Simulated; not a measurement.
The reference is Pd in the fcc (Cu type) structure (space group Fm-3m, No. 225; a = 3.841 Å; relaxed with 0.1 eV smearing). Axes: x, y, z lie along the cube axes.

The values are results of LDA, no SOC, not measurements.

Before the change:

The shortest interatomic distance comes out as 2.716 Å.

Now apply this change: biaxial strain −2.00 %, plane normal [001], relaxed out of plane (Cartesian); in-plane vectors clamped, the third vector and the atoms free.

The shortest interatomic distance lies in the clamped plane, so it follows the imposed strain: it falls by 0.054 Å, from 2.716 Å to 2.662 Å.

Estimate the effect on the in-plane stress.

The mean in-plane stress (compression positive) comes out as +4.3 GPa.

Estimate the effect on the out-of-plane strain.

The out-of-plane strain amounts to +2.94 %.

Estimate the effect on the energy relative to the base.

The energy goes up by 7.2 meV/atom.

No phonon test of stability was made. The final runs are not spin-polarised.
